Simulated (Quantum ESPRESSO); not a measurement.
Input and output of a self-consistent single point for GeTePb₂Se₂ (P3m1, 6 atoms in the cell) (Quantum ESPRESSO)

Computed with PBEsol, GBRV 1.5 ultrasoft (PBESOL) pseudopotentials (plane waves; Quantum ESPRESSO).

Input as run:

```fortran
&CONTROL
  calculation = 'scf'
  prefix = 'GeTe(PbSe)2'
  outdir = './work'
  pseudo_dir = './'
  tprnfor = .true.
  tstress = .true.
/
&SYSTEM
  ibrav = 0
  nat = 6
  ntyp = 4
  ecutwfc = 50
  ecutrho = 250
  occupations = 'smearing'
  smearing = 'gaussian'
  degauss = 0.00147
/
&ELECTRONS
  conv_thr = 1.0d-9
/
ATOMIC_SPECIES
Ge    72.6300  ge_pbesol_v1.4.uspp.F.UPF
Te   127.6000  te_pbesol_v1.uspp.F.UPF
Pb   207.2000  pb_pbesol_v1.uspp.F.UPF
Se    78.9710  se_pbesol_v1.uspp.F.UPF
ATOMIC_POSITIONS {crystal}
Ge    0.000000000    0.000000000    0.006200000
Te    0.666666667    0.333333333    0.864650000
Pb    0.666666667    0.333333333    0.313320000
Pb    0.333333333    0.666666667    0.654220000
Se    0.333333333    0.666666667    0.160370000
Se    0.000000000    0.000000000    0.501230000
K_POINTS {automatic}
6 6 2  0 0 0
CELL_PARAMETERS {angstrom}
   4.225478409     0.000000000     0.000000000
  -2.112739205     3.659371646     0.000000000
   0.000000000     0.000000000    10.595574000
```

The program printed (abridged):

```
     Message from routine setup:
     using ibrav=0 with symmetry is DISCOURAGED, use correct ibrav instead
     G-vector sticks info
     --------------------
     sticks:   dense  smooth     PW     G-vecs:    dense   smooth      PW
     Sum        1099     871    253                73727    52693    8293

     bravais-lattice index     =            0
     lattice parameter (alat)  =       7.9850  a.u.
     unit-cell volume          =    1105.6139 (a.u.)^3
     number of atoms/cell      =            6
     number of atomic types    =            4
     number of electrons       =        60.00
     number of Kohn-Sham states=           36
     kinetic-energy cutoff     =      50.0000  Ry
     charge density cutoff     =     250.0000  Ry
     scf convergence threshold =      1.0E-09
     mixing beta               =       0.7000
     number of iterations used =            8  plain     mixing
     Exchange-correlation= SLA  PW   PSX  PSC
                           (   1   4  10   8   0   0   0)

     crystal axes: (cart. coord. in units of alat)
               a(1) = (   1.000000   0.000000   0.000000 )
               a(2) = (  -0.500000   0.866025   0.000000 )
               a(3) = (   0.000000   0.000000   2.507544 )

     reciprocal axes: (cart. coord. in units 2 pi/alat)
               b(1) = (  1.000000  0.577350 -0.000000 )
               b(2) = (  0.000000  1.154701  0.000000 )
               b(3) = (  0.000000 -0.000000  0.398797 )

     ./ge_pbesol_v1.4.uspp.F.UPF
     Pseudo is Ultrasoft + core correction, Zval = 14.0
     Using radial grid of  873 points,  6 beta functions with:
     Q(r) pseudized with  8 coefficients,  rinner =    1.400   1.400   1.400
                                                       1.400   1.400

     ./te_pbesol_v1.uspp.F.UPF
     Pseudo is Ultrasoft + core correction, Zval =  6.0
     Using radial grid of  891 points,  5 beta functions with:
     Q(r) pseudized with  6 coefficients,  rinner =    1.800   1.800   1.800
                                                       1.800   1.800

     ./pb_pbesol_v1.uspp.F.UPF
     Pseudo is Ultrasoft + core correction, Zval = 14.0
     Using radial grid of  899 points,  6 beta functions with:
     Q(r) pseudized with  6 coefficients,  rinner =    1.000   1.000   1.000
                                                       1.000   1.000

     ./se_pbesol_v1.uspp.F.UPF
     Pseudo is Ultrasoft + core correction, Zval =  6.0
     Using radial grid of  877 points,  6 beta functions with:
     Q(r) pseudized with  8 coefficients,  rinner =    1.300   1.300   1.300
                                                       1.300   1.300

     atomic species   valence    mass     pseudopotential
     Ge               14.00    72.63000     Ge( 1.00)
     Te                6.00   127.60000     Te( 1.00)
     Pb               14.00   207.20000     Pb( 1.00)
     Se                6.00    78.97100     Se( 1.00)

      6 Sym. Ops. (no inversion) found

   Cartesian axes

     site n.     atom                  positions (alat units)
         1        Ge     tau(   1) = (   0.0000000   0.0000000   0.0155468  )
         2        Te     tau(   2) = (   0.5000000   0.2886751   2.1681481  )
         3        Pb     tau(   3) = (   0.5000000   0.2886751   0.7856638  )
         4        Pb     tau(   4) = (  -0.0000000   0.5773503   1.6404856  )
         5        Se     tau(   5) = (  -0.0000000   0.5773503   0.4021349  )
         6        Se     tau(   6) = (   0.0000000   0.0000000   1.2568564  )

     number of k points=    14  Gaussian smearing, width (Ry)=  0.0015
                       cart. coord. in units 2pi/alat
        k(    1) = (   0.0000000   0.0000000   0.0000000), wk =   0.0277778
        k(    2) = (   0.0000000   0.0000000  -0.1993983), wk =   0.0277778
        k(    3) = (   0.0000000   0.1924501   0.0000000), wk =   0.1666667
   [... 11 lines left out ...]

     Dense  grid:    73727 G-vectors     FFT dimensions: (  45,  45, 108)

     Smooth grid:    52693 G-vectors     FFT dimensions: (  36,  36,  96)

     Initial potential from superposition of free atoms

     starting charge      59.9946, renormalised to      60.0000

     negative rho (up, down):  3.196E-02 0.000E+00

     Self-consistent Calculation

     iteration #  1     ecut=    50.00 Ry     beta= 0.70
     Davidson diagonalization with overlap
     ethr =  1.00E-02,  avg # of iterations =  2.2

     Threshold (ethr) on eigenvalues was too large:
     Diagonalizing with lowered threshold

     Davidson diagonalization with overlap
     ethr =  2.25E-04,  avg # of iterations =  4.4

     negative rho (up, down):  3.042E-02 0.000E+00

     total energy              =    -654.11581182 Ry
     estimated scf accuracy    <       0.13167874 Ry

     iteration #  2     ecut=    50.00 Ry     beta= 0.70
     Davidson diagonalization with overlap
     ethr =  2.19E-04,  avg # of iterations =  5.4

     negative rho (up, down):  3.101E-02 0.000E+00

     total energy              =    -654.08011530 Ry
     estimated scf accuracy    <       0.38303259 Ry

     iteration #  3     ecut=    50.00 Ry     beta= 0.70
     Davidson diagonalization with overlap
     ethr =  2.19E-04,  avg # of iterations =  6.8

     negative rho (up, down):  3.125E-02 0.000E+00

     total energy              =    -654.13854629 Ry
     estimated scf accuracy    <       0.29967454 Ry

   [... 8 blocks of this kind left out ...]

     iteration # 12     ecut=    50.00 Ry     beta= 0.70
     Davidson diagonalization with overlap
     ethr =  1.17E-10,  avg # of iterations =  2.5

     negative rho (up, down):  3.147E-02 0.000E+00

     total energy              =    -654.17300856 Ry
     estimated scf accuracy    <          8.3E-09 Ry

     iteration # 13     ecut=    50.00 Ry     beta= 0.70
     Davidson diagonalization with overlap
     ethr =  1.39E-11,  avg # of iterations =  9.2

     negative rho (up, down):  3.147E-02 0.000E+00

     End of self-consistent calculation

          k = 0.0000 0.0000 0.0000 (  6555 PWs)   bands (ev):

   -16.4377 -16.4377 -16.4306 -16.4294 -16.4294  -8.6910  -8.6910  -8.6661
    -8.6489  -8.6489  -8.6144  -8.6144  -8.5962  -8.5753  -8.5753  -5.6489
    -5.0792  -3.9325  -0.1774   0.1940   2.5870   6.1956   6.1956   6.2690
     6.4487   6.4487   6.8715   6.8715   7.4519   7.7579   9.3972   9.8517
     9.8517   9.9813  10.5251  10.5251

          k = 0.0000 0.0000-0.1994 (  6526 PWs)   bands (ev):

   -16.4377 -16.4377 -16.4306 -16.4294 -16.4294  -8.6910  -8.6910  -8.6661
    -8.6489  -8.6489  -8.6144  -8.6144  -8.5962  -8.5753  -8.5753  -5.5779
    -5.2271  -3.7850  -0.7949   1.1656   2.0689   6.1945   6.1945   6.4319
     6.4319   6.5994   6.9083   6.9083   7.0918   8.0128   8.9096   9.5257
     9.5257  10.8713  11.4592  11.4592

   [... 12 blocks of this kind left out ...]

     the Fermi energy is     8.2933 ev

!    total energy              =    -654.17300857 Ry
     estimated scf accuracy    <          1.5E-10 Ry
     smearing contrib. (-TS)   =      -0.00000000 Ry
     internal energy E=F+TS    =    -654.17300857 Ry

     The total energy is F=E-TS. E is the sum of the following terms:
     one-electron contribution =    -225.94894672 Ry
     hartree contribution      =     154.84431559 Ry
     xc contribution           =    -256.88027684 Ry
     ewald contribution        =    -326.18810060 Ry

     convergence has been achieved in  13 iterations

     negative rho (up, down):  3.147E-02 0.000E+00

     Forces acting on atoms (cartesian axes, Ry/au):

     atom    1 type  1   force =     0.00000000   -0.00000000    0.00230141
     atom    2 type  2   force =     0.00000000   -0.00000000   -0.00357001
     atom    3 type  3   force =     0.00000000    0.00000000    0.00210076
     atom    4 type  3   force =     0.00000000    0.00000000    0.00160731
     atom    5 type  4   force =     0.00000000    0.00000000   -0.00124872
     atom    6 type  4   force =     0.00000000   -0.00000000   -0.00119074

     Total force =     0.005293     Total SCF correction =     0.000061

     negative rho (up, down):  3.147E-02 0.000E+00
          total   stress  (Ry/bohr**3)                   (kbar)     P=        8.26
   0.00005779   0.00000000   0.00000000            8.50        0.00        0.00
   0.00000000   0.00005779   0.00000000            0.00        8.50        0.00
   0.00000000   0.00000000   0.00005296            0.00        0.00        7.79

   JOB DONE.
```

The run converged in 13 iterations.

The starting cell comes from a database of computed structures (which also holds hypothetical and non-ambient phases and stackings), without a prior relaxation at this level. Its lattice was rescaled by a random factor within 2.5 % of one.

Cost on one core of a shared machine: roughly 80 s.
